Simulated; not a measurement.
The parent structure is CaSi2 (space group P-3m1, No. 164).

```yaml
crystal:
  lattice:
    - [3.88084, 0.00000, 0.00000]
    - [-1.94042, 3.36091, 0.00000]
    - [0.00000, 0.00000, 4.92984]
  atoms:
    - { symbol: Ca, position: [0.00000, 0.00000, 0.00000] }
    - { symbol: Si, position: [0.66667, 0.33333, 0.58555] }
    - { symbol: Si, position: [0.33333, 0.66667, 0.41445] }
```

Cartesian axes are those of the cell as printed.

Computed with r2SCAN (plane waves to 500 eV, PAW, no SOC).

One thing is altered: an isotropic linear strain of −2.39 %; the atoms relax in the strained cell.

Predict the stress tensor and what it implies for the stiffness.

Stress of the strained cell less that of the base (GPa, compression positive):
```
    6.7     0.0     0.0
    0.0     6.7     0.0
    0.0     0.0     4.0
```

Then B = −ΔP/(ΔV/V₀) with ΔV/V₀ = -0.0700 gives secant stiffness values (nonlinear terms included at this strain): B (at held cell shape, above the free-shape value) ≈ 83 GPa.

As a check, the harmonic strain energy −½ V₀ Δσ:ε is 28 meV/atom; the computed energy rise is 26 meV/atom.

Stability against distortions was not tested. The final runs are not spin-polarised.

The program is a first-principles code.
